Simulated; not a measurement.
Consider the energy of the reaction as written. Reaction: cell B + 2 O (atom) → cell A. The sign is products less reactants.

Cell A: a slab of SiO2 (quartz, P3₂21) cut along (1 0 -1 1), 98 atoms, oblique cell of 14.91 × 10.04 Å (141.0 Å²), symmetry P1 within 0.02 Å, 9.0 Å thick under 17 Å of vacuum, in-plane vectors held at the crystal's; planes from bottom to top: H4O4 × 2 | Si12O16 | O4 × 2 | Si12H2O20 | H6O6, its two faces unlike (dipole correction applied); added, foreign or displaced atoms, above the top plane and below the bottom plane and within the planes: four times O bound to 2 Si at 1.64 Å; two times O bound to 2 Si at 1.62 Å; 14 times H bound to 1 O at 0.97 Å; two times H bound to 1 O at 0.99 Å; O with no bond to the solid, its nearest contact O···O 2.28 Å; O with no bond to the solid, its nearest contact O···O 2.29 Å; spin state with PBE: moments up on 1 and down on 1 atoms, net moment 0.0 μB a cell, k-point mesh 2×3×1.
```yaml
crystal:
  lattice:
    - [14.91039, 0.00000, 0.00000]
    - [-3.38280, 9.45698, 0.00000]
    - [0.00000, 0.00000, 25.81307]
  atoms:
    - { symbol: Si, position: [0.42530, 0.16613, 0.40845] }
    - { symbol: Si, position: [0.12435, 0.12390, 0.43335] }
    - { symbol: Si, position: [0.22421, 0.42317, 0.38251] }
    - { symbol: O, position: [0.40812, 0.24963, 0.45946] }
    - { symbol: O, position: [0.01220, 0.10413, 0.42654] }
    - { symbol: O, position: [0.19260, 0.28385, 0.41994] }
    - { symbol: O, position: [0.33128, 0.02954, 0.39807] }
    - { symbol: O, position: [0.14595, 0.01017, 0.39397] }
    - { symbol: O, position: [0.44063, 0.26750, 0.35725] }
    - { symbol: Si, position: [0.11844, 0.00007, 0.54657] }
    - { symbol: Si, position: [0.31960, 0.99822, 0.56678] }
    - { symbol: Si, position: [0.41297, 0.29976, 0.51917] }
    - { symbol: O, position: [0.09734, 0.09316, 0.59359] }
    - { symbol: O, position: [0.20637, 0.46122, 0.55795] }
    - { symbol: O, position: [0.35582, 0.16870, 0.55680] }
    - { symbol: O, position: [0.03001, 0.37254, 0.52917] }
    - { symbol: O, position: [0.36490, 0.42251, 0.52468] }
    - { symbol: O, position: [0.14661, 0.08972, 0.49259] }
    - { symbol: Si, position: [0.42440, 0.65837, 0.40931] }
    - { symbol: Si, position: [0.12750, 0.62798, 0.42510] }
    - { symbol: Si, position: [0.22512, 0.93630, 0.37883] }
    - { symbol: O, position: [0.40269, 0.75229, 0.45596] }
    - { symbol: O, position: [0.01575, 0.61136, 0.41879] }
    - { symbol: O, position: [0.19723, 0.78282, 0.40716] }
    - { symbol: O, position: [0.33044, 0.52088, 0.39991] }
    - { symbol: O, position: [0.14620, 0.50503, 0.38924] }
    - { symbol: O, position: [0.44658, 0.74875, 0.35538] }
    - { symbol: Si, position: [0.12027, 0.51534, 0.53881] }
    - { symbol: Si, position: [0.32059, 0.50854, 0.56507] }
    - { symbol: Si, position: [0.41699, 0.80637, 0.51542] }
    - { symbol: O, position: [0.09051, 0.60960, 0.58290] }
    - { symbol: O, position: [0.20333, 0.93595, 0.56137] }
    - { symbol: O, position: [0.36961, 0.67710, 0.55554] }
    - { symbol: O, position: [0.02362, 0.86185, 0.53858] }
    - { symbol: O, position: [0.36613, 0.92559, 0.52242] }
    - { symbol: O, position: [0.15230, 0.60619, 0.48525] }
    - { symbol: Si, position: [0.92448, 0.15873, 0.40991] }
    - { symbol: Si, position: [0.62740, 0.12847, 0.42468] }
    - { symbol: Si, position: [0.72560, 0.43725, 0.37880] }
    - { symbol: O, position: [0.90271, 0.25168, 0.45687] }
    - { symbol: O, position: [0.51566, 0.11165, 0.41812] }
    - { symbol: O, position: [0.69724, 0.28320, 0.40673] }
    - { symbol: O, position: [0.83056, 0.02139, 0.40021] }
    - { symbol: O, position: [0.64640, 0.00553, 0.38896] }
    - { symbol: O, position: [0.94676, 0.25018, 0.35622] }
    - { symbol: Si, position: [0.61970, 0.01554, 0.53831] }
    - { symbol: Si, position: [0.81989, 0.00819, 0.56547] }
    - { symbol: Si, position: [0.91715, 0.30610, 0.51629] }
    - { symbol: O, position: [0.58923, 0.10890, 0.58249] }
    - { symbol: O, position: [0.70296, 0.43649, 0.56137] }
    - { symbol: O, position: [0.87005, 0.17679, 0.55647] }
    - { symbol: O, position: [0.52360, 0.36099, 0.53775] }
    - { symbol: O, position: [0.86604, 0.42506, 0.52324] }
    - { symbol: O, position: [0.65189, 0.10705, 0.48492] }
    - { symbol: Si, position: [0.92560, 0.66633, 0.40911] }
    - { symbol: Si, position: [0.62434, 0.62435, 0.43320] }
    - { symbol: Si, position: [0.72449, 0.92377, 0.38251] }
    - { symbol: O, position: [0.90845, 0.74955, 0.46021] }
    - { symbol: O, position: [0.51216, 0.60418, 0.42620] }
    - { symbol: O, position: [0.69250, 0.78442, 0.41994] }
    - { symbol: O, position: [0.83147, 0.53003, 0.39860] }
    - { symbol: O, position: [0.64627, 0.51087, 0.39386] }
    - { symbol: O, position: [0.94121, 0.76806, 0.35800] }
    - { symbol: Si, position: [0.61787, 0.49980, 0.54627] }
    - { symbol: Si, position: [0.81914, 0.49803, 0.56731] }
    - { symbol: Si, position: [0.91311, 0.79978, 0.51990] }
    - { symbol: O, position: [0.59548, 0.59177, 0.59331] }
    - { symbol: O, position: [0.70593, 0.96195, 0.55757] }
    - { symbol: O, position: [0.85616, 0.66860, 0.55754] }
    - { symbol: O, position: [0.52987, 0.87240, 0.52836] }
    - { symbol: O, position: [0.86455, 0.92200, 0.52536] }
    - { symbol: O, position: [0.64642, 0.59026, 0.49250] }
    - { symbol: O, position: [0.21837, 0.38073, 0.32125] }
    - { symbol: H, position: [0.26263, 0.33587, 0.30901] }
    - { symbol: H, position: [0.49407, 0.35566, 0.35833] }
    - { symbol: O, position: [0.34399, 0.96176, 0.62552] }
    - { symbol: H, position: [0.41039, 0.99790, 0.63582] }
    - { symbol: H, position: [0.15312, 0.16080, 0.61107] }
    - { symbol: O, position: [0.21783, 0.92102, 0.31580] }
    - { symbol: H, position: [0.25741, 0.87471, 0.29904] }
    - { symbol: H, position: [0.49979, 0.83721, 0.35574] }
    - { symbol: O, position: [0.33842, 0.47351, 0.62610] }
    - { symbol: H, position: [0.40340, 0.48509, 0.63625] }
    - { symbol: H, position: [0.12168, 0.71170, 0.58093] }
    - { symbol: O, position: [0.71922, 0.42323, 0.31572] }
    - { symbol: H, position: [0.75898, 0.37710, 0.29903] }
    - { symbol: H, position: [0.00008, 0.33853, 0.35678] }
    - { symbol: O, position: [0.83576, 0.97182, 0.62665] }
    - { symbol: H, position: [0.90025, 0.98252, 0.63746] }
    - { symbol: H, position: [0.62004, 0.21107, 0.58062] }
    - { symbol: O, position: [0.71925, 0.88135, 0.32127] }
    - { symbol: H, position: [0.76367, 0.83654, 0.30921] }
    - { symbol: H, position: [0.99475, 0.85611, 0.35918] }
    - { symbol: O, position: [0.84233, 0.46091, 0.62622] }
    - { symbol: H, position: [0.90854, 0.49713, 0.63685] }
    - { symbol: H, position: [0.65088, 0.65922, 0.61118] }
    - { symbol: O, position: [0.76477, 0.73867, 0.64740] }
    - { symbol: O, position: [0.26784, 0.24007, 0.64687] }
```

Cell B: a slab of SiO2 (quartz, P3₂21) cut along (1 0 -1 1), 96 atoms, oblique cell of 14.91 × 10.04 Å (141.0 Å²), symmetry P1 within 0.02 Å, 8.0 Å thick under 16 Å of vacuum, in-plane vectors held at the crystal's; planes from bottom to top: H8O8 | Si8O8 | Si4O12 × 2 | Si8O8 | H4O4 × 2, its two faces unlike (dipole correction applied); added, foreign or displaced atoms, below the bottom plane and within the planes: 16 times H bound to 1 O at 0.97 Å; spin state with PBE: run without spin, k-point mesh 2×3×1.
```
CELL_PARAMETERS angstrom
     14.91039     0.00000     0.00000
     -3.38280     9.45698     0.00000
      0.00000     0.00000    24.27366
ATOMIC_POSITIONS crystal
  Si 0.43657 0.16406 0.42989
  Si 0.13756 0.16149 0.46490
  Si 0.23043 0.45661 0.41214
  O  0.40476 0.25217 0.47832
  O  0.02410 0.11548 0.45227
  O  0.18982 0.33176 0.45817
  O  0.34559 0.02316 0.41564
  O  0.18336 0.07943 0.42107
  O  0.46480 0.25773 0.37361
  Si 0.11887 0.00211 0.57706
  Si 0.32373 0.00293 0.59672
  Si 0.41623 0.30264 0.54236
  O  0.08050 0.07267 0.62928
  O  0.20692 0.44822 0.59468
  O  0.36467 0.17158 0.58337
  O  0.02955 0.36473 0.55837
  O  0.36605 0.42257 0.54990
  O  0.15460 0.11751 0.52738
  Si 0.43657 0.66406 0.42989
  Si 0.13756 0.66149 0.46490
  Si 0.23043 0.95661 0.41214
  O  0.40476 0.75217 0.47832
  O  0.02410 0.61548 0.45227
  O  0.18982 0.83176 0.45817
  O  0.34559 0.52316 0.41564
  O  0.18336 0.57943 0.42107
  O  0.46480 0.75773 0.37361
  Si 0.11887 0.50211 0.57706
  Si 0.32373 0.50293 0.59672
  Si 0.41623 0.80264 0.54236
  O  0.08050 0.57267 0.62928
  O  0.20692 0.94822 0.59468
  O  0.36467 0.67158 0.58337
  O  0.02955 0.86473 0.55837
  O  0.36605 0.92257 0.54990
  O  0.15460 0.61751 0.52738
  Si 0.93657 0.16406 0.42989
  Si 0.63756 0.16149 0.46490
  Si 0.73043 0.45661 0.41214
  O  0.90476 0.25217 0.47832
  O  0.52410 0.11548 0.45227
  O  0.68982 0.33176 0.45817
  O  0.84559 0.02316 0.41564
  O  0.68336 0.07943 0.42107
  O  0.96480 0.25773 0.37361
  Si 0.61887 0.00211 0.57706
  Si 0.82373 0.00293 0.59672
  Si 0.91623 0.30264 0.54236
  O  0.58050 0.07267 0.62928
  O  0.70692 0.44822 0.59468
  O  0.86467 0.17158 0.58337
  O  0.52955 0.36473 0.55837
  O  0.86605 0.42257 0.54990
  O  0.65460 0.11751 0.52738
  Si 0.93657 0.66406 0.42989
  Si 0.63756 0.66149 0.46490
  Si 0.73043 0.95661 0.41214
  O  0.90476 0.75217 0.47832
  O  0.52410 0.61548 0.45227
  O  0.68982 0.83176 0.45817
  O  0.84559 0.52316 0.41564
  O  0.68336 0.57943 0.42107
  O  0.96480 0.75773 0.37361
  Si 0.61887 0.50211 0.57706
  Si 0.82373 0.50293 0.59672
  Si 0.91623 0.80264 0.54236
  O  0.58050 0.57267 0.62928
  O  0.70692 0.94822 0.59468
  O  0.86467 0.67158 0.58337
  O  0.52955 0.86473 0.55837
  O  0.86605 0.92257 0.54990
  O  0.65460 0.61751 0.52738
  O  0.19213 0.39243 0.35067
  H  0.22319 0.33221 0.33370
  H  0.53137 0.29977 0.36311
  O  0.35229 0.96964 0.65884
  H  0.42036 0.99381 0.66515
  H  0.11731 0.17018 0.63787
  O  0.19213 0.89243 0.35067
  H  0.22319 0.83221 0.33370
  H  0.53137 0.79977 0.36311
  O  0.35229 0.46964 0.65884
  H  0.42036 0.49381 0.66515
  H  0.11731 0.67018 0.63787
  O  0.69213 0.39243 0.35067
  H  0.72319 0.33221 0.33370
  H  0.03137 0.29977 0.36311
  O  0.85229 0.96964 0.65884
  H  0.92036 0.99381 0.66515
  H  0.61731 0.17018 0.63787
  O  0.69213 0.89243 0.35067
  H  0.72319 0.83221 0.33370
  H  0.03137 0.79977 0.36311
  O  0.85229 0.46964 0.65884
  H  0.92036 0.49381 0.66515
  H  0.61731 0.67018 0.63787
```

Reference: an isolated O atom (triplet) in a box of 11 × 11 × 12 Å.

Plane-wave PAW calculations with the program, its default PAW set, cutoff 420 eV, 500 eV for r2SCAN. The structures are at rest with PBE, within the held lattices; other levels are single points on them. HSE06 runs on coarser k-point meshes, mended by the PBE difference between the two meshes. Neutral cells; Fermi-Dirac smearing of at most 0.05 eV in the solids, energies taken to zero width. The lattices are those relaxed with PBE, so at other levels the solids can be strained, which adds to the spread. Larger cells are relaxed from a start prepared with the learned potential CHGNet, on a coarser mesh till forces fall under 0.03 eV/Å, which some starts already meet. A dispersion term (D3(BJ), or D4 for r2SCAN) was computed beside these levels and is taken off wherever the name lacks it. The PAW files were made for PBE and serve at the other functionals too. Space groups of crystals are read within 0.01 Å. No zero-point or thermal terms. Cells are local rest points, mostly with their start's symmetry. No search over spin orders was made beyond those shown. Values are for these cell sizes. The two slabs differ by more than the added O: on the bottom face, far from it, bridging O atoms and OH groups are turned differently in all four repeats. The reaction energy therefore holds this rearrangement too and isn't the binding energy of the O atoms alone.

### Question
Predict the value from r2SCAN.

### Answer
-0.43 eV, for cell B + 2 O (atom) → cell A.

### Question
What do the other levels give, and how wide is the spread?

### Answer
```csv
Level,value (eV),less r2SCAN
PBE,-0.64,-0.21
HSE06,-0.25,0.18
```

The levels shown span 0.39 eV, from PBE (-0.64) to HSE06 (-0.25).
